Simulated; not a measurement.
## A computed series for MgSe: response to strain

Take MgSe in the rock salt structure (space group Fm-3m, No. 225) as the base.

```
CELL_PARAMETERS angstrom
      0.00000     2.73663     2.73663
      2.73663     0.00000     2.73663
      2.73663     2.73663     0.00000
ATOMIC_POSITIONS crystal
  Se 0.00000 0.00000 0.00000
  Mg 0.50000 0.50000 0.50000
```

Cartesian axes are those of the cell as printed.

Strains are applied to the cell and any free atomic positions relax; under biaxial strain the out-of-plane vector relaxes too.

All numbers come from r2SCAN, no spin-orbit coupling, earlier PAW set.

Notes on the quantities. energy relative to the base: free energy F.

```tsv
variant	electron mass	energy relative to the base	gap character	volume per atom	band gap
base	0.48 mₑ along k, 0.25 mₑ across (at X)	0 meV/atom	indirect, Γ → X	20.50 Å³	2.48 eV
biaxial strain +1.48 %, plane normal [001], relaxed out of plane	0.46 mₑ along k, 0.26 mₑ across (at X)	+3.7 meV/atom	indirect, Γ → M	20.93 Å³	2.34 eV
biaxial strain +4.98 %, plane normal [001], relaxed out of plane	0.40 mₑ along k, 0.29 mₑ across (at X)	+36 meV/atom	indirect, Γ → M	21.98 Å³	2.09 eV
biaxial strain −4.10 %, plane normal [111], relaxed out of plane	–	+35 meV/atom	indirect, Γ → F	19.26 Å³	2.29 eV
biaxial strain +2.17 %, plane normal [111], relaxed out of plane	–	+8.5 meV/atom	indirect, Γ → F	21.15 Å³	2.21 eV
isotropic strain −4.33 %	0.50 mₑ along k, 0.25 mₑ across (at X)	+82 meV/atom	indirect, Γ → X	17.95 Å³	2.71 eV
isotropic strain −1.32 %	0.50 mₑ along k, 0.25 mₑ across (at X)	+6.9 meV/atom	indirect, Γ → X	19.69 Å³	2.55 eV
isotropic strain +5.85 %	0.46 mₑ along k, 0.25 mₑ across (at X)	+110 meV/atom	indirect, Γ → X	24.31 Å³	2.17 eV
uniaxial strain ε_yy = +3.05 %	0.46 mₑ along k, 0.26 mₑ across (at X)	+6.6 meV/atom	indirect, Γ → X	21.12 Å³	2.30 eV
uniaxial strain ε_zz = +0.85 %	0.48 mₑ along k, 0.25 mₑ across (at X)	+0.6 meV/atom	indirect, Γ → X	20.67 Å³	2.43 eV
```

Masses are band curvatures over ±0.01 Å⁻¹ around the edge. Along k means along the line from Γ to the band edge. No phonon test of stability was made. Labels are those of the standard path for the cell's own space group.
